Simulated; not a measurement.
Base system: TiS₂ in the CdI2 type structure (space group P-3m1, No. 164; a = 3.297 Å, c = 5.337 Å; layered, stacked along the Cartesian z axis; relaxed with 0.1 eV smearing). Axes: x lies along a and z along c of the hexagonal cell.

Calculations: unnamed code, PBEsol-D3(BJ), PAW, cutoff 420 eV, no SOC.

Before the change:

| Item | Result |
|---|---|
| Shortest interatomic distance | 2.384 Å |
| Pressure | 0.0 GPa |

The change: a pure shear with ε_yz = ε_zy = 0.0159; the atoms relax in the strained cell.

**Question.** What happens to the largest internal atomic displacement, energy relative to the base, shortest interatomic distance and pressure?

**Answer.** The largest internal atomic displacement amounts to 0.041 Å; the energy increases by 1.6 meV/atom; the shortest interatomic distance drops by 0.002 Å (2.384 Å → 2.382 Å); the pressure (mean of the normal stresses, compression positive) is nearly the same (0.0 GPa against 0.1 GPa).

No phonon test of stability was made. The final runs are not spin-polarised.
